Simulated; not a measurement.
Take KNbO₃ in the cubic perovskite structure (space group Pm-3m, No. 221; a = 3.9865 Å) as the base. Axes: x, y, z lie along the cube axes.

The values are results of Kohn–Sham DFT with the PBEsol functional, run with PAW and 420 eV plane waves, scalar-relativistic without spin-orbit coupling, not measurements.

Strains are applied to the cell and any free atomic positions relax; under biaxial strain the out-of-plane vector relaxes too.

One change was made to it. Results:

```tsv
quantity	base	after
smallest direct gap	2.18 eV	2.11 eV
band gap	1.53 eV	1.48 eV
```

Task: Name the change that was made.
(A) tensor shear ε_yz = +3.64 %
(B) biaxial strain +0.80 %, plane normal [111], relaxed out of plane
(C) uniaxial strain ε_yy = +4.33 %

Result: B, biaxial strain +0.80 %, plane normal [111], relaxed out of plane. For comparison, the band gap in the other runs: uniaxial strain ε_yy = +4.33 % gives 1.41 eV; tensor shear ε_yz = +3.64 % gives 1.36 eV.

Whether these cells are dynamically stable was not tested. Many cubic perovskites are stable only at high temperature; tilts and polar distortions were not tested. This is not the structure that KNbO3 has at room temperature and ambient pressure.
